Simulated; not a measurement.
# Response to strain in PbSe

The parent structure is PbSe in the rock salt structure (space group Fm-3m, No. 225).

```yaml
crystal:
  lattice:
    - [0.00000, 3.10889, 3.10889]
    - [3.10889, 0.00000, 3.10889]
    - [3.10889, 3.10889, 0.00000]
  atoms:
    - { symbol: Pb, position: [0.00000, 0.00000, 0.00000] }
    - { symbol: Se, position: [0.50000, 0.50000, 0.50000] }
```

Strains are applied to the cell and any free atomic positions relax.

Method: plane-wave PAW DFT at the PBE level (unnamed code 420 eV), no spin-orbit coupling.

Notes on the quantities. energy relative to the base: free energy F.

```json
[
 {"case": "base", "hole mass": "0.18 mₑ along k, 0.11 mₑ across (at L)", "pressure": "-0.01 GPa", "energy relative to the base": "0 meV/atom", "band gap": "0.43 eV"},
 {"case": "isotropic strain −3.00 %", "hole mass": "–", "pressure": "5.19 GPa", "energy relative to the base": "+39 meV/atom", "band gap": "0.13 eV"},
 {"case": "isotropic strain −2.50 %", "hole mass": "0.077 mₑ along k, 0.090 mₑ across (at L)", "pressure": "4.17 GPa", "energy relative to the base": "+27 meV/atom", "band gap": "0.18 eV"},
 {"case": "isotropic strain −2.00 %", "hole mass": "–", "pressure": "3.21 GPa", "energy relative to the base": "+17 meV/atom", "band gap": "0.24 eV"},
 {"case": "isotropic strain −1.50 %", "hole mass": "0.12 mₑ along k, 0.100 mₑ across (at L)", "pressure": "2.32 GPa", "energy relative to the base": "+9.2 meV/atom", "band gap": "0.29 eV"},
 {"case": "isotropic strain −1.00 %", "hole mass": "0.14 mₑ along k, 0.10 mₑ across (at L)", "pressure": "1.49 GPa", "energy relative to the base": "+4.0 meV/atom", "band gap": "0.34 eV"},
 {"case": "isotropic strain +0.50 %", "hole mass": "0.20 mₑ along k, 0.12 mₑ across (at L)", "pressure": "-0.68 GPa", "energy relative to the base": "+1.0 meV/atom", "band gap": "0.48 eV"},
 {"case": "isotropic strain +1.00 %", "hole mass": "0.22 mₑ along k, 0.13 mₑ across (at L)", "pressure": "-1.31 GPa", "energy relative to the base": "+3.8 meV/atom", "band gap": "0.52 eV"},
 {"case": "isotropic strain +2.00 %", "hole mass": "0.26 mₑ along k, 0.14 mₑ across (at L)", "pressure": "-2.43 GPa", "energy relative to the base": "+15 meV/atom", "band gap": "0.59 eV"},
 {"case": "isotropic strain +3.00 %", "hole mass": "0.30 mₑ along k, 0.15 mₑ across (at L)", "pressure": "-3.40 GPa", "energy relative to the base": "+32 meV/atom", "band gap": "0.66 eV"}
]
```

Spin-orbit coupling, missing from these scalar runs, strongly narrows the gap of PbSe at L and can invert the band edges under compression, so the gaps and hole masses here are those of the scalar level only. Effective masses come from finite differences of ±0.01 Å⁻¹. Along k means along the line from Γ to the band edge. Whether these cells are dynamically stable was not tested.
